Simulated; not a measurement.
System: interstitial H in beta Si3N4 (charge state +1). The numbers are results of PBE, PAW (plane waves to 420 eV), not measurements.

Cell of 84 host sites held at the relaxed PBE lattice; the Γ point alone; Fermi-Dirac width 0.01 eV, spin-restricted; finite-size errors left in. No zero-point or tunnelling terms. The charge state is imposed; whether it is stable for some Fermi level was not computed. Sites that were not tried may lie lower.

Barriers: single points on a 2×2×2 k-point mesh shifted by half a step along c at the bands' geometries.

The step: one H atom jumps by itself; the atom moves 1.85 Å along (-0.03, 0.13, 0.50) of the unit cell; the moving atom starts with neighbours N at 1.04; Si at 2.18 Å and ends with N at 1.04; Si at 2.18 Å.

### Question
Estimate the migration barrier of this step that PBE, PAW returns for this input.

### Answer
1.32 eV forward and 1.31 eV backward. At the saddle the moving atom has neighbours N at 1.37, N at 1.43; Si at 1.81 Å. The program found a first-order saddle point.
